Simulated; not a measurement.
GaN under load (space group P6_3mc), r2SCAN with spin-orbit coupling, rigid bands run with an electronic-structure code. Condition of this run: uniaxial stress along c of -4 GPa (compression positive) (the target of the relaxation). Band gap 2.24 eV, N_c = 1.99e18 cm⁻³ and N_v = 7.82e19 cm⁻³ at 300 K, conductivity masses along y (a = (3.18, 0.00, 0.00) Å; b = (-1.59, 2.75, 0.00) Å; c = (0.00, 0.00, 5.25) Å) of 0.198 mₑ (electrons) and 1.21 mₑ (holes). Take k_BT = 0.02585 eV.

Problem. Find the intrinsic carrier density and the intrinsic Fermi level.

Solution. n_i = √(N_c N_v) exp(−E_g/2k_BT) = 1.25e19 × exp(−43.32) = 1.9e0 cm⁻³. The level lies (k_BT/2) ln(N_v/N_c) = 47 meV from mid-gap (positive towards the conduction band). Each 0.1 eV added to the gap lowers n_i by a factor of 6.9.

Problem. What thermal injection velocity √(2k_BT/πm) limits a ballistic channel along the direction named?

Solution. 1.21e7 cm/s for electrons and 4.89e6 cm/s for holes, a ratio of √(m_h/m_e) = 2.47, for dilute carriers.

Rigid bands with the computed gap; masses take one relaxation time for all states. Geometry: cell and atoms relaxed with PBEsol.
